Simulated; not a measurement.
Starting geometry of a relaxation of a model of amorphous Sr$_{18}$Ti$_{18}$O$_{54}$, as a machine-learned potential (CHGNet) left it. It is a model cell: composition and starting density were chosen by hand, and all elements were melted together.

```
SrTiO3
1.0
   10.86240     0.00000     0.00000
    0.00000    10.86240     0.00000
    0.00000     0.00000    10.86240
Sr Ti O
18 18 54
Direct
  0.89827   0.04161   0.56134
  0.48790   0.05521   0.99274
  0.03193   0.32194   0.62982
  0.85801   0.91223   0.22314
  0.28342   0.85715   0.82194
  0.64900   0.74728   0.92353
  0.97501   0.70199   0.42098
  0.66711   0.78942   0.51531
  0.34743   0.23054   0.56989
  0.09804   0.11235   0.90661
  0.38349   0.60093   0.00136
  0.49048   0.50217   0.33371
  0.31803   0.80232   0.48168
  0.33780   0.21711   0.21359
  0.01227   0.30250   0.17104
  0.00092   0.61440   0.99459
  0.85374   0.96774   0.88082
  0.81139   0.55015   0.73553
  0.19994   0.57884   0.71258
  0.00021   0.77547   0.72182
  0.14790   0.04865   0.39347
  0.56185   0.38292   0.05509
  0.27545   0.33136   0.89987
  0.69602   0.20626   0.36252
  0.76349   0.60370   0.20292
  0.56867   0.32701   0.79070
  0.41960   0.83984   0.20327
  0.56420   0.00712   0.69670
  0.83484   0.28008   0.86336
  0.50581   0.01775   0.38531
  0.74247   0.15780   0.08957
  0.84920   0.40937   0.40597
  0.17909   0.45997   0.39369
  0.48976   0.58466   0.67117
  0.19114   0.66130   0.22272
  0.15682   0.88679   0.09417
  0.68704   0.02332   0.39721
  0.22762   0.49335   0.87274
  0.88013   0.48530   0.24214
  0.90634   0.42064   0.90596
  0.92529   0.17640   0.76359
  0.87988   0.74861   0.84419
  0.52378   0.19040   0.40904
  0.41531   0.41028   0.12106
  0.76410   0.71183   0.33001
  0.32240   0.03494   0.42840
  0.21785   0.25000   0.76797
  0.57387   0.47795   0.90093
  0.31320   0.36636   0.38260
  0.03590   0.59272   0.75337
  0.47897   0.81072   0.05045
  0.11191   0.14268   0.52605
  0.86445   0.51909   0.52387
  0.62923   0.66677   0.71069
  0.70916   0.99929   0.05441
  0.45871   0.01990   0.21579
  0.67345   0.24767   0.94233
  0.36761   0.66449   0.21981
  0.82472   0.24346   0.47584
  0.36520   0.65198   0.76508
  0.82162   0.16354   0.24096
  0.49793   0.93981   0.55772
  0.72527   0.97859   0.69635
  0.62101   0.52756   0.14258
  0.48183   0.41135   0.66751
  0.19817   0.73664   0.01731
  0.24721   0.86758   0.24566
  0.13477   0.13859   0.25718
  0.47008   0.63490   0.51696
  0.04215   0.73883   0.20127
  0.15554   0.49696   0.20830
  0.50284   0.91690   0.82086
  0.20150   0.47095   0.58377
  0.05871   0.92360   0.77874
  0.03399   0.37648   0.40195
  0.26130   0.98747   0.00450
  0.80518   0.70173   0.07926
  0.51965   0.16963   0.72029
  0.00917   0.95139   0.05683
  0.01990   0.93490   0.39734
  0.19058   0.27431   0.02754
  0.60576   0.24349   0.16418
  0.17350   0.74255   0.64966
  0.72725   0.34264   0.73271
  0.89401   0.18516   0.00649
  0.68280   0.38787   0.36678
  0.44043   0.28097   0.92565
  0.18707   0.63656   0.39629
  0.89557   0.80045   0.59652
  0.51294   0.83273   0.34222
```

Level of theory: PBE, scalar-relativistic without spin-orbit coupling (plane waves to 420 eV, PAW). Sampling: the zone centre alone; Fermi-Dirac width 0.02 eV; no spin polarisation. The cell may change its shape at fixed volume.

Neighbours within Sr-Sr 4.18 Å, Sr-Ti 3.65 Å, Sr-O 3.22 Å, Ti-Ti 3.12 Å, Ti-O 2.46 Å, O-O 1.58 Å count as bonded. Two cations that share two anions don't count as bonded, nor two that share one unless they lie closer than Sr-Sr 4.07 Å, Sr-Ti 3.55 Å, Ti-Ti 3.04 Å.

**Question.** What does the relaxation do?

**Answer.** The energy falls by 9 meV/atom in 15 steps, and the largest force component goes from 0.53 to 0.023 eV/Å. The calculation finished and met its thresholds. Stress components of up to 4.5 GPa stay. Mean coordination at one set of cut-offs (metal atoms count anions alone where O, N, F or Cl are present): Sr 7.22 to 7.22, Ti 5.00 to 4.89, O 4.07 to 4.04.

**Question.** Which 6 atoms move most, and how (Å, apart from the cell's own change and a common shift)?

**Answer.** 
```tsv
atom	dx	dy	dz
O66	-0.07	0.10	-0.38
O82	-0.19	-0.09	-0.15
O74	-0.14	0.13	-0.12
O61	-0.08	0.19	0.06
O38	0.12	-0.04	-0.17
O60	0.01	0.14	-0.15
```
